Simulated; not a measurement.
Band offset of GaAs/ZnSe (110) on GaAs by the potential line-up, from a (110) superlattice of 7 layers of GaAs and 7 of ZnSe (both in the zinc blende type), in-plane lattice that of GaAs strained by -1 %; the cell holds Ga7As7Zn7Se7; the substrate's cell, relaxed on its own mesh, departs from cubic by 0.1 %. Offsets are the edge of ZnSe less that of GaAs.

Levels used, each named beside its values: PBE (plane waves to 420 eV, PAW); HSE06 (plane waves to 420 eV, PAW). Geometries and values that name no level are of the first. No spin–orbit coupling; PBE gaps are too small against experiment. Its k-point mesh 8×6×1, Fermi–Dirac width 0.01 eV. HSE06 ran on meshes of its own (5×4×5); its edges and gaps are taken over the mesh and over extra points off it, mostly where PBE has its edges.

```tsv
quantity (eV)	GaAs	ZnSe
valence edge over the bulk's mean potential (HSE06)	1.328	0.845
conduction edge over the same (HSE06)	2.418	3.116
```

In the superlattice the mean electrostatic potential energy in ZnSe lies -0.512 eV against that in GaAs (PBE).

**Question.** Work out the offsets and the type of alignment.

**Answer.** Valence: 0.845 − (1.328) + (-0.512) = -1.00 eV. Conduction: 3.116 − (2.418) + (-0.512) = +0.19 eV. The junction is type I (straddling).
